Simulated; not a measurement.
Take MgSe in the rock salt structure (space group Fm-3m, No. 225; a = 5.508 Å) as the base. Axes: x, y, z lie along the cube axes.

The values are results of plane-wave PAW DFT at the PBE level (unnamed code 420 eV), without spin-orbit coupling, not measurements.

Strains are applied to the cell and any free atomic positions relax; under biaxial strain the out-of-plane vector relaxes too.

One change was made to it. Results:

```csv
quantity,base,after
shortest interatomic distance,2.754 Å,2.738 Å
smallest direct gap,2.40 eV,2.45 eV
energy relative to the base (free energy F),0 meV/atom,+2.8 meV/atom
```

Question: What was done to the base?
(A) biaxial strain +0.42 %, plane normal [111], relaxed out of plane
(B) biaxial strain +2.50 %, plane normal [111], relaxed out of plane
(C) biaxial strain −1.25 %, plane normal [111], relaxed out of plane
(D) biaxial strain +1.67 %, plane normal [111], relaxed out of plane
(E) biaxial strain −1.67 %, plane normal [111], relaxed out of plane

Answer: C, biaxial strain −1.25 %, plane normal [111], relaxed out of plane. For comparison, the energy relative to the base in the other runs: biaxial strain +2.50 %, plane normal [111], relaxed out of plane gives +10 meV/atom; biaxial strain +0.42 %, plane normal [111], relaxed out of plane gives +0.3 meV/atom; biaxial strain +1.67 %, plane normal [111], relaxed out of plane gives +4.6 meV/atom; biaxial strain −1.67 %, plane normal [111], relaxed out of plane gives +5.0 meV/atom.

Stability against distortions was not tested.
